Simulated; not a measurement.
## Mo2GeN (model structure, started from the MAX type, P6₃/mmc, No. 194, 8 atoms in the cell): bulk modulus B0 by level of theory

No measured value is used here.

| level (code) | value (GPa) | cell (Å³/atom) |
|---|---|---|
| LDA | 236 | 12.86 |
| PBE | 203 | 13.53 |
| PBEsol | 224 | 13.10 |
| r²SCAN | 211 | 12.75 |

The crystal itself was run without spin with LDA, PBE, PBEsol, r²SCAN; a magnetic state was not tried in these runs. LDA, PBE, PBEsol, r²SCAN: the run has no spin polarisation, so it can have missed a magnetic state. LDA, PBE, PBEsol, r²SCAN: the bulk modulus is −V dP/dV from two relaxed cells at ±2 % in volume. Each level is taken at its own relaxed cell. r²SCAN relaxed to a differently shaped cell (a = 2.95 Å, c = 13.54 Å) from the other three (PBE: a = 3.21 Å, c = 12.11 Å), in the same space group. Its row therefore belongs to another structure, and its differences from the other rows are not the functional's effect at one structure. Cutoffs differ between the levels. The program's density-functional and Hartree–Fock values are scalar-relativistic unless marked +SOC, with PAW data made under PBE.

A model structure was made by putting elements into a prototype or built by hand; it is no filed structure, need not be a known phase, and can be a saddle point held by its symmetry.

The program is a quantum-chemistry and plane-wave code.
